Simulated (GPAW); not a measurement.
Input and output of a relaxation of cell and atoms for Co (Fm-3m, 1 atom in the cell) (GPAW).

Method of the run: LDA (Perdew-Wang 92), GPAW PAW datasets LDA (gpaw-data 1.0.1) (plane waves; GPAW).

```xyz
1
Lattice="0.0000 1.7400 1.7400 1.7400 0.0000 1.7400 1.7400 1.7400 0.0000" Properties=species:S:1:pos:R:3 pbc="T T T"
Co     0.0000     0.0000     0.0000
```
Moments meant for the start (each program seeds them in its own way; μB, in the order of the atoms Co): 3.0.

Reference input (self-consistent single point, DFT LDA (Perdew-Wang 92), plane waves, GPAW PAW datasets LDA (gpaw-data 1.0.1)): spinpol = true; mode = pw; ecut = 800 eV; xc = LDA; kpts = 13 13 13; mesh shift (steps) = 0 0 0; occupations.name = fermi-dirac; occupations.width = 0.1 eV; nbands = -5; convergence.forces = 0.001 eV/Å; symmetry.symmorphic = false; symmetry.tolerance = 0.0005. This run's input differs from it in these lines:

```diff
@@ -1,2 +1,4 @@
 from ase import Atoms
+from ase.filters import FrechetCellFilter
+from ase.optimize import BFGS
 from ase.units import GPa
@@ -19,3 +21,3 @@
             nbands=-5,
-            convergence={'forces': 0.001},
+            convergence={'forces': 0.001, 'density': 1e-05},
             symmetry={'symmorphic': False, 'tolerance': 0.0005},
@@ -24,2 +26,10 @@
 atoms.calc = calc
+
+target = FrechetCellFilter(atoms)
+
+opt = BFGS(target, logfile='-')
+converged = opt.run(fmax=0.05, steps=40)
+print('Relaxation converged:', converged)
+print('Cell:', atoms.cell.cellpar().round(4))
+print(atoms.get_scaled_positions().round(5))
```

Output, abridged:

```
     iter     time        total  log10-change:         magmom
                         energy   eigst   dens  force
iter:   1 --:--:--    -9.126363                          +3.0042
iter:   2 --:--:--    -9.347502   -1.16  -1.64           +2.2223
iter:   3 --:--:--    -9.387611   -2.14  -1.72           +1.5937
iter:   4 --:--:--    -9.392414   -3.08  -1.98           +1.6186
iter:   5 --:--:--    -9.399762   -2.57  -2.04           +1.6088
iter:   6 --:--:--    -9.399374   -3.65  -2.74           +1.5980
iter:   7 --:--:--    -9.399318c  -4.64  -3.14           +1.5964
iter:   8 --:--:--    -9.399351c  -4.91  -3.17           +1.5957
iter:   9 --:--:--    -9.399352c  -5.90  -4.34           +1.5958
iter:  10 --:--:--    -9.399354c  -6.38  -4.32           +1.5958
iter:  11 --:--:--    -9.399353c  -7.13  -4.54           +1.5957
iter:  12 --:--:--    -9.399352c  -7.78c -4.57           +1.5957
iter:  13 --:--:--    -9.399352c  -8.30c -5.36c          +1.5957
iter:  14 --:--:--    -9.399352c  -9.00c -5.71c -22.10c   +1.5957
Converged after 14 iterations.

Dipole moment: (0.000000, -0.000000, 0.000000) |e|*Ang

Total magnetic moment: (0.000000, 0.000000, 1.595709)
Local magnetic moments:
   0 Co ( 0.000000,  0.000000,  1.628859)

Energy contributions relative to reference atoms: (reference = -37838.266704)

Kinetic:         +9.587996
Potential:       -7.753402
External:        +0.000000
XC:             -11.153596
Entropy (-ST):   -0.037033
Local:           -0.061833
SIC:             +0.000000
--------------------------
Free energy:     -9.417868
Extrapolated:    -9.399352

Spin contamination: 0.044537 electrons
Showing only first 2 kpts
                      Up                     Down
 Kpt  Band  Eigenvalues  Occupancy  Eigenvalues  Occupancy
  0     2      8.02120    1.00000      9.50562    0.99999
   [... lines left out ...]
Fermi level: 10.67305
No gap
Initial magnetic moment: 3.000000
Occupation numbers: Fermi-Dirac:
Atomic positions and initial magnetic moments
Total magnetic moment: (0.000000, 0.000000, 1.574651)
Local magnetic moments:
Free energy:     -9.428089
Fermi level: 11.06767
No gap
   [... lines left out ...]
Stress tensor:
    -0.000723     0.000000     0.000000
     0.000000    -0.000723     0.000000
     0.000000     0.000000    -0.000723

Forces in eV/Ang:
  0 Co   -0.00000   -0.00000   -0.00000

BFGS:    2 --:--:--       -9.428913        0.007327
Relaxation converged: True
Cell: [ 2.4292  2.4292  2.4292 60.     60.     60.    ]
[[0. 0. 0.]]
Energy (eV): -9.409434
Stress (GPa, Voigt): [-0.1158 -0.1158 -0.1158  0.      0.      0.    ]
```

The run converged. GPAW prints stress with tension positive. 

Summary of the result:
```
Property                                                                                      Value
----------------------------------------------------------  ---------------------------------------
Free energy E − TS (from the program's reference atoms)                                  -9.4289 eV
Fermi level (on the code's own zero)                                                       11.25 eV
Pressure                                                                                   0.12 GPa
Size of the cell's spin moment                                                              1.56 μB
Site moments (μB, in the program's spheres or projections)                                  Co 1.59
Final cell                                                  a = b = c = 2.429 Å, α = β = γ = 60.00°
Final volume per atom                                                                      10.14 Å³
Relaxation steps                                                                                  2
```

The starting cell comes from a database of computed structures (which also holds hypothetical and non-ambient phases and stackings), without a prior relaxation at this level. Its lattice was rescaled by a random factor within 2.5 % of one. With one magnetic atom in the cell only a parallel order is possible. The relaxation keeps the symmetry of its start, so its end need not be a minimum.

Cost on one core of a shared machine: roughly 70 s.
